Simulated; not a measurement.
## CdSe: response to strain

The parent structure is CdSe in the zinc blende structure (space group F-43m, No. 216).

```
CELL_PARAMETERS angstrom
      0.00000     3.06658     3.06658
      3.06658     0.00000     3.06658
      3.06658     3.06658     0.00000
ATOMIC_POSITIONS crystal
  Cd 0.00000 0.00000 0.00000
  Se 0.25000 0.25000 0.25000
```

Cartesian axes are those of the cell as printed.

Strains are applied to the cell and any free atomic positions relax.

Computed with r2SCAN/PAW, without spin-orbit coupling.

```json
[
 {"case": "base", "volume per atom": "28.84 Å³", "electron mass": "0.093 mₑ (at Γ)", "band gap": "1.04 eV"},
 {"case": "uniaxial strain ε_zz = +0.50 %", "volume per atom": "28.98 Å³", "electron mass": "0.092 mₑ (at Γ)", "band gap": "1.02 eV"},
 {"case": "uniaxial strain ε_zz = +1.00 %", "volume per atom": "29.13 Å³", "electron mass": "0.092 mₑ (at Γ)", "band gap": "1.01 eV"},
 {"case": "uniaxial strain ε_zz = +1.50 %", "volume per atom": "29.27 Å³", "electron mass": "0.091 mₑ (at Γ)", "band gap": "?"},
 {"case": "uniaxial strain ε_zz = +2.00 %", "volume per atom": "29.41 Å³", "electron mass": "0.091 mₑ (at Γ)", "band gap": "0.97 eV"},
 {"case": "uniaxial strain ε_zz = +2.50 %", "volume per atom": "29.56 Å³", "electron mass": "0.090 mₑ (at Γ)", "band gap": "0.96 eV"},
 {"case": "uniaxial strain ε_zz = +3.00 %", "volume per atom": "29.70 Å³", "electron mass": "–", "band gap": "0.94 eV"}
]
```

### Question
Complete the table.

### Answer

- uniaxial strain ε_zz = +1.50 %, band gap: 0.99 eV

Effective masses come from finite differences of ±0.01 Å⁻¹. No phonon test of stability was made.
